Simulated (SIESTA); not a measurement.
Checking a run of SIESTA on HfC (P1, 2 atoms in the cell). The aim is a self-consistent single point with DFT, GGA revPBE, numerical atomic orbitals DZP, PseudoDojo PBE standard norm-conserving potentials (rewritten from UPF to PSML).

Cell that was meant: a = 3.2769 Å, b = 3.2769 Å, c = 3.2769 Å, α = 60.00°, β = 60.00°, γ = 60.00°.

Part of the input:

```
# files in the folder: Hf.psml C.psml (PseudoDojo PBE standard)
SystemName  Hf2C
SystemLabel hfc

NumberOfAtoms                3
NumberOfSpecies              2
%block ChemicalSpeciesLabel
  1 72 Hf
[...]
%block AtomicCoordinatesAndAtomicSpecies
     0.005350000   -0.004365000   -0.004921000  1
     0.494650000    0.504365000    0.504921000  2
     0.005342000    0.063344000   -0.021834000  1
%endblock AtomicCoordinatesAndAtomicSpecies

XC.functional                GGA
```

Output, abridged:

```
reinit: Reading from file input.fdf

reinit: System Name: Hf2C
reinit: System Label: hfc

   [... lines left out ...]
siesta: WARNING: Atoms  1018  1020 too close: rij =    0.200000 Ang
siesta: WARNING: Atoms  1021  1023 too close: rij =    0.200000 Ang
siesta: WARNING: Atoms  1024  1026 too close: rij =    0.200000 Ang
siesta: WARNING: Atoms  1027  1029 too close: rij =    0.200000 Ang
new_DM -- step:     1
Initializing Density Matrix...

Attempting to read DM from file... Failed...
DM filled with atomic data:

InitMesh: MESH = 30 x 30 x 30 = 27000
InitMesh: Mesh cutoff (required, used) =   300.000   347.457 Ry

stepf: Fermi-Dirac step function
        iscf     Eharris(eV)        E_KS(eV)     FreeEng(eV)     dDmax    Ef(eV) dHmax(eV)
   scf:    1     5024.346637     4478.155339     4478.134477 87.234074 -3.137459 14.618984
   scf:    2     4470.787893     4474.009589     4473.984128 11.445640 -2.816048  8.748517
   scf:    3     4471.851206     4472.680030     4472.651513 15.034331 -2.704472  2.075114
   scf:    4     4472.411772     4472.525753     4472.499226  5.942433 -2.820285  0.128222
   scf:    5     4472.524177     4472.523993     4472.497724  0.321891 -2.840911  0.109844
   [... 4 lines left out ...]
   scf:   10     4472.523339     4472.523341     4472.496933  0.000231 -2.829765  0.000146
   scf:   11     4472.523341     4472.523341     4472.496933  0.000119 -2.829774  0.000112
   scf:   12     4472.523341     4472.523341     4472.496933  0.000108 -2.829780  0.000075
   scf:   13     4472.523341     4472.523341     4472.496933  0.000072 -2.829785  0.000050
SCF Convergence by DM+H criterion
max |DM_out - DM_in|         :     0.0000724030
max |H_out - H_in|      (eV) :     0.0000501617
SCF cycle converged after 13 iterations

Using DM_out to compute the final energy and forces

siesta: E_KS(eV) =             4472.5233

siesta: E_KS - E_eggbox =      4472.5233

siesta: Atomic forces (eV/Ang):
     1************10005.795683************
     2    0.311295   -0.356802    1.009103
     330057.126426************40073.560688
   Tot    0.010688    0.022005    0.078877
   Max40074.490914
   Res24080.788037    sqrt( Sum f_i^2 / 3N )
   Max40074.490914    constrained

Stress tensor Voigt[x,y,z,yz,xz,xy] (kbar):  -225984.12   -23904.69  -403132.80   101141.05  -303862.27    75962.64
(Free)E + p*V (eV/cell)     7853.0108
   [... lines left out ...]
siesta: FreeEng =      4472.496933
   [... lines left out ...]
siesta:    47.412153  -14.920132   63.127277
siesta:  -189.655909   63.127277 -251.615701

siesta: Cell volume =         24.882088 Ang**3

siesta: Pressure (static):
siesta:                Solid            Molecule  Units
siesta:           1.47971687         -0.01125240  Ry/Bohr**3
siesta:         135.86134133         -1.03314798  eV/Ang**3
siesta:      217673.86654805      -1655.28555089  kBar
```

Task: Is this run sound? If not, what is wrong?

Result: The run is not sound. The fault is one atom entered twice. Two nuclei at or near one point give a huge ion-ion repulsion and overlapping cores, and the electron count is too high as well. To fix it, remove the duplicate atom. The run converged in 13 iterations without an error; against the sound input the pressure goes from 4.90 to 21770 GPa and the largest force goes from 0.369 to 51080 eV/Å. The full log also holds: “siesta: WARNING: Atoms     1     3 too close: rij =    0.200000 Ang” and “siesta: WARNING: Atoms     4     6 too close: rij =    0.200000 Ang”.

The sound input it was made from differs as follows (other fixes are possible):
```diff
-SystemName  Hf2C
+SystemName  HfC
-NumberOfAtoms                3
+NumberOfAtoms                2
-     0.005342000    0.063344000   -0.021834000  1
```

With that input, the run converged in 11 iterations: free energy E − TS -1700.5950 eV; Fermi level (on the code's own zero) -4.55 eV; pressure 4.90 GPa; largest force (vector length) 0.369 eV/Å (DFT, GGA revPBE, numerical atomic orbitals DZP, PseudoDojo PBE standard norm-conserving potentials (rewritten from UPF to PSML)).

On the sound input: the starting cell comes from a database of computed structures (which also holds hypothetical and non-ambient phases and stackings), without a prior relaxation at this level. Its atoms were displaced at random from the sites of space group no. 225. Values carry the incompleteness of an atom-centred basis. With a pressure of about 5 GPa the cell is away from its equilibrium volume at this level.
